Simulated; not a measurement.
# ZnSnO3 (R3c, No. 161, 10 atoms in the cell; start mp-13334): band gap by level of theory

No measured value is used here.

```tsv
level (code)	value (eV)
dielectric-dependent PBEsol hybrid	3.19
HSE06	3.05
PBE0	[?]
```

### Question
Fill in the missing entries.

### Answer

- PBE0, value (eV): 3.76

Computed values are for a static lattice. Levels without +SOC have no spin–orbit coupling; where heavier elements are present it shifts gaps, mostly down, and can invert bands.  The dielectric-dependent PBEsol hybrid took an exact-exchange fraction of 0.202 (1/ε∞ as computed). Values are at the PBEsol cell. The program's density-functional and Hartree–Fock values are scalar-relativistic unless marked +SOC, with PAW data made under PBE.

A start named mp-… is a Materials Project structure, which need not be a measured phase.
